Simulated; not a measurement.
Take ZrSiO4 (space group I4_1/amd, No. 141) as the base.

```xyz
12
Lattice="-3.3388 3.3388 3.0120 3.3388 -3.3388 3.0120 3.3388 3.3388 -3.0120" Properties=species:S:1:pos:R:3 pbc="T T T"
O      3.3388     2.1115    -1.0864
O      3.3388     1.2272     2.5924
O      3.3388    -1.2272     2.5924
O      0.0000     1.2272     1.9256
O      1.2272     0.0000     4.0984
O      4.5660     0.0000     0.4196
O      2.1115     0.0000     0.4196
O      2.1115     3.3388     1.0864
Si     0.0000     0.0000     3.0120
Si     3.3388     0.0000     1.5060
Zr     0.0000     3.3388     1.5060
Zr     0.0000     0.0000     0.0000
```

Calculations: DFT with PBE, PAW potentials and a 420 eV plane-wave cutoff, no spin-orbit coupling, earlier PAW set.

For the base:

```
Property           Result
---------------  --------
Volume per atom  11.19 Å³
```

It is then changed as follows: a hydrostatic pressure of 3 GPa.

Task: What happens to the volume per atom?

Result: The volume per atom falls by 0.16 Å³, from 11.19 Å³ to 11.03 Å³.

Load acts through the strain it causes; cell and atoms are relaxed under it. Whether these cells are dynamically stable was not tested.
